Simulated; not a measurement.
GaN-ML on GaN-ML (facing Ga atop Ga and N atop N, which symmetry holds and which is mostly a maximum against sliding; GaN-ML a predicted or substrate-bound sheet, here free), space group P-6m2.

```
CELL_PARAMETERS angstrom
      3.20705     0.00000     0.00000
     -1.60352     2.77738     0.00000
      0.00000     0.00000    21.35000
ATOMIC_POSITIONS crystal
  Ga 0.33333 0.66667 0.38263
  N  0.66667 0.33333 0.38259
  Ga 0.33333 0.66667 0.61737
  N  0.66667 0.33333 0.61741
```

Calculation: PBE (plane waves to 420 eV, PAW). The atoms were relaxed in a fixed cell without a dispersion term, so the spacing between the sheets is too wide for a real bilayer, and the levels belong to this spacing. Spin–orbit coupling is left out; PBE gaps are too small against experiment. Its k-point mesh 12×12×1, Fermi–Dirac width 0.01 eV. A dipole correction is on.

Question: List the levels next to the gap at Γ of this cell's own (folded) zone, from the top of the valence band (the table ends after a fixed count of bands, which can cut a degenerate set).

Answer: 
```csv
band,E − E_v (eV)
v4,-0.318
v3,-0.318
v2,-0.317
v1,-0.317
c1,1.937
c2,2.429
```
